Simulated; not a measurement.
Amorphous silicon carbide (Si40C24)

A CHGNet melt-quench gave the starting glass, which DFT then relaxed. The hot cell started wider than the set density and was brought back towards it in steps. It is the lowest in DFT energy of 2 quenches. It is a model cell: composition and starting density were chosen by hand, and all elements were melted together. No dispersion term was used. It was annealed in between by ab initio MD, 121 steps of 1.5 fs from 1925 K.

The numbers are results of PBE, scalar-relativistic without spin-orbit coupling (plane waves to 420 eV, PAW), not measurements. Geometry, pressure, stress and energy are those of the PBE run. Its sampling: a 2×2×2 Γ-centred mesh; Fermi-Dirac width 0.05 eV; no spin polarisation. The levels at the Fermi energy are partly filled. A closed spacing in one fast-quenched cell at PBE doesn't show the material to be a metal.

- Number of atoms in the cell: 64
- Density (held, not predicted): 2.99 g/cm^3
- Volume per atom: 12.25 Å^3
- Pressure on a 2×2×2 Γ-centred mesh: 9.23 GPa
- Largest force and stress component on that mesh (the relaxation ran on one k-point at (1/4, 1/4, 1/4)): 0.35 eV/Å and 9.4 GPa
- Energy relative to 6H silicon carbide + silicon (lowest mix at this level among the phases computed, not always the ambient ones): 0.591 eV/atom
- Gap on a 2×2×2 Γ-centred mesh (PBE): within the smearing (under twice its width)

Cut-offs for bonds: Si-Si 2.56 Å, Si-C 2.20 Å, C-C 1.74 Å.

Mean coordination of Si: 4.03 (3 with 3, 33 with 4, 4 with 5)
Mean coordination of C: 3.96 (1 with 3, 23 with 4)
Mean Si-C bond: 1.896 Å (spread 0.050 Å, 87 counted)
Mean Si-Si bond: 2.348 Å (spread 0.083 Å, 37 counted)

Its density started from a set value of 2.99 g/cm³. The quench (nominally 1100 K/ps over its main leg) was far faster than any real one, so the model tends to hold more defects than a real film. One small periodic cell is one sample of the glass; other quenches scatter about these values. The volume was held where the preparation left it and the shape relaxed, at a PBE pressure of 9.2 GPa. Stress components on the final sampling reach 9.4 GPa. On a 2×2×2 Γ-centred mesh force components of up to 0.35 eV/Å stay, since the relaxation ran on one k-point at (1/4, 1/4, 1/4).
